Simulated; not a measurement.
**How far PBE and r2SCAN part for GaN, Ga → In**

Base system: GaN in the zinc blende structure (space group F-43m, No. 216; a = 4.549 Å).

(Cell as relaxed with PBE.)

Levels (PAW, earlier PAW set): PBE (420 eV, spin-orbit coupling left out); r2SCAN (500 eV, no spin-orbit coupling).

Each level relaxes its own structure.

```tsv
base	PBE	r2SCAN
volume per atom	11.77 Å³	11.38 Å³
lattice parameter a	4.549 Å	4.498 Å
band gap	1.54 eV	2.17 eV
```

It is then changed as follows: full substitution Ga → In; the structure is relaxed again.

```tsv
quantity	PBE	r2SCAN
volume per atom	16.09 Å³	…
band gap	zero	…
```

Task: Given the PBE results, estimate those of r2SCAN.

Result: 
- volume per atom, r2SCAN: 15.62 Å³
- band gap, r2SCAN: zero

PBE's volume per atom lies 0.47 Å³ above r2SCAN's (3.0 %); the two agree on the band gap. Neither level is exact; r2SCAN is the comparison here, not a measurement.

No phonon test of stability was made. All final runs are without spin polarisation. This is not the structure that InN has at room temperature and ambient pressure. This is not the structure that GaN has at room temperature and ambient pressure. The zero or small gap of InN can change with the level of theory.
